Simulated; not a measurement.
Cell and atoms of amorphous In9Ga9Zn9O37Na2:

```
CELL_PARAMETERS angstrom
      9.66996    -0.05513     0.15303
     -0.05513     9.49437    -0.05951
      0.15303    -0.05951     9.11341
ATOMIC_POSITIONS crystal
  In 0.18734 0.61475 0.02552
  In 0.92468 0.11397 0.93797
  In 0.01941 0.60578 0.60781
  In 0.92305 0.75506 0.24302
  In 0.63953 0.24465 0.42988
  In 0.37608 0.41155 0.26779
  In 0.28056 0.78615 0.36472
  In 0.97367 0.39896 0.24881
  In 0.71638 0.60383 0.49396
  Ga 0.99881 0.28060 0.59694
  Ga 0.99395 0.95448 0.57987
  Ga 0.47833 0.83101 0.99234
  Ga 0.25237 0.27565 0.95073
  Ga 0.60345 0.25435 0.03789
  Ga 0.46869 0.51269 0.88135
  Ga 0.59628 0.87573 0.36705
  Ga 0.71529 0.36207 0.71570
  Ga 0.67393 0.56852 0.11907
  Zn 0.41980 0.07160 0.22974
  Zn 0.19772 0.15976 0.38698
  Zn 0.22323 0.78066 0.76759
  Zn 0.33312 0.47280 0.60544
  Zn 0.86578 0.06584 0.26185
  Zn 0.94880 0.46868 0.89639
  Zn 0.15286 0.96007 0.07595
  Zn 0.49402 0.79428 0.65545
  Zn 0.68487 0.02034 0.76253
  O  0.92263 0.58407 0.40065
  O  0.89854 0.29369 0.78152
  O  0.63169 0.40352 0.90186
  O  0.41664 0.22349 0.39474
  O  0.70069 0.10385 0.96835
  O  0.59832 0.67374 0.96603
  O  0.47247 0.87131 0.19178
  O  0.40886 0.21860 0.07188
  O  0.37850 0.52612 0.06752
  O  0.69225 0.70536 0.27596
  O  0.59636 0.43551 0.55831
  O  0.38890 0.63663 0.74280
  O  0.64271 0.18455 0.65268
  O  0.61296 0.39169 0.20362
  O  0.94679 0.91709 0.08217
  O  0.05942 0.65368 0.84022
  O  0.86850 0.55555 0.08853
  O  0.88480 0.96573 0.75085
  O  0.11172 0.40527 0.01018
  O  0.50970 0.92920 0.81984
  O  0.10430 0.11820 0.57570
  O  0.92057 0.92499 0.39951
  O  0.81783 0.55058 0.70169
  O  0.67311 0.81028 0.55037
  O  0.12976 0.42354 0.61043
  O  0.36135 0.35501 0.79514
  O  0.22452 0.99107 0.27054
  O  0.14914 0.11104 0.92564
  O  0.27915 0.81960 0.96654
  O  0.17058 0.33632 0.29780
  O  0.42486 0.89952 0.48655
  O  0.89386 0.22495 0.14082
  O  0.13218 0.69441 0.22886
  O  0.65966 0.05552 0.30853
  O  0.36378 0.58123 0.42037
  O  0.13091 0.80449 0.58147
  O  0.86966 0.29127 0.44726
  Na 0.83763 0.76193 0.88447
  Na 0.39846 0.12400 0.66150
```

Methods: PBE, scalar-relativistic without spin-orbit coupling; r2SCAN, scalar-relativistic without spin-orbit coupling; HSE06, scalar-relativistic without spin-orbit coupling. Neutral PBE cell, which sets pressure and energy: sampling: a 2×2×2 Γ-centred mesh; Fermi-Dirac width 0.02 eV; no spin polarisation. Exact exchange is cut at the faces of this 9 Å cell, which leaves hybrid gaps a finite-size error.

Preparation: random packing, a CHGNet melt and quench, and a DFT relaxation. O atoms were pushed apart during the dynamics, to hinder bonds among them. The hot cell started wider than the set density and was brought back towards it in steps. It is the lowest in DFT energy of 2 quenches. It is a model cell: composition and starting density were chosen by hand, and all elements were melted together. No dispersion term was used. The quench was far faster than any real one, so the model tends to hold more defects than a real film. One small periodic cell is one sample of the glass; other quenches scatter about these values. The volume was held where the preparation left it and the shape relaxed.

Q: Give the pressure and the spacing of the highest filled and lowest empty levels.

A: 
* **Pressure on a 2×2×2 Γ-centred mesh**: 1.83 GPa
* **Largest force and stress component on that mesh (the relaxation ran on the zone centre alone)**: 0.09 eV/Å and 2.1 GPa
* **Level gap on a 2×2×2 Γ-centred mesh (PBE)**: 0.83 eV
* **Level gap at the zone centre (PBE, a separate run with its own density from that point alone)**: 0.80 eV
* **Level gap at the zone centre (r2SCAN)**: 1.27 eV
* **Level gap at the zone centre (HSE06)**: 2.38 eV
* **Distance between the nearest levels spread over more than a fifth of the atoms or a third of the atoms of their main element (six at least) (PBE, zone centre)**: 1.04 eV

Q: At PBE and the zone centre, how localised are the states just below and above the Fermi level (participation number: the atoms over which a state spreads)?

A: The highest filled state is spread over 7.6 atoms' worth, largest on O57, with weights by element (charge in smoothed Voronoi cells) O 0.87, Zn 0.10, In 0.02. The lowest empty state is spread over 61.4 atoms' worth, largest on In3, with weights by element (charge in smoothed Voronoi cells) O 0.51, In 0.19, Zn 0.14.

At PBE the levels at the filled edge of the gap are localised (band-tail or defect states).

Neighbours within In-In 3.12 Å, In-Ga 2.90 Å, In-Zn 2.90 Å, In-O 2.72 Å, In-Na 3.39 Å, Ga-Ga 2.68 Å, Ga-Zn 2.68 Å, Ga-O 2.28 Å, Ga-Na 3.17 Å, Zn-Zn 2.68 Å, Zn-O 2.50 Å, Zn-Na 3.17 Å, O-O 1.58 Å, O-Na 2.78 Å, Na-Na 3.65 Å count as bonded. Two cations that share two anions don't count as bonded, nor two that share one unless they lie closer than In-In 3.04 Å, In-Ga 2.82 Å, In-Zn 2.82 Å, In-Na 3.30 Å, Ga-Ga 2.61 Å, Ga-Zn 2.61 Å, Ga-Na 3.08 Å, Zn-Zn 2.61 Å, Zn-Na 3.08 Å, Na-Na 3.55 Å.

Added carriers, by PBE, scalar-relativistic without spin-orbit coupling run with an electronic-structure code on the zone centre alone. Charged cells keep the cell fixed and stand in a uniform background, with no image correction, at a width of 0.01 eV; where the count is odd the moment is locked at 1 μB, unless the neutral cell bore moments. Each starts from the undistorted neutral geometry alone. PBE's self-interaction favours spread-out carriers, so it can miss traps that a hybrid finds.

Q: What happens at PBE when the cell takes an extra electron and the atoms relax?

A: Relaxation lowers the charged cell by 0.01 eV. The largest moves are O58 0.02 Å, O63 0.02 Å, O55 0.02 Å, O38 0.02 Å. The level that holds the added charge spreads over 61.4 atoms' worth, most on In3 (weight 0.03): a carrier spread over the cell. No bond crosses its cut-off with a change of over 0.15 Å (metal-metal contacts aside). Made neutral again at that geometry, the cell lies +0.01 eV from the neutral start.

Q: What happens at PBE when the cell takes a hole and the atoms relax?

A: Relaxation lowers the charged cell by 0.11 eV. The largest moves are O52 0.09 Å, In2 0.09 Å, O59 0.08 Å, O32 0.08 Å. The level that was emptied spreads over 8.9 atoms' worth, most on O57 (weight 0.21): a partly localised carrier. No bond crosses its cut-off with a change of over 0.15 Å (metal-metal contacts aside). Made neutral again at that geometry, the cell lies +0.17 eV from the neutral start (a closed shell was imposed there, with levels 0.40 eV apart, so this is an upper bound).
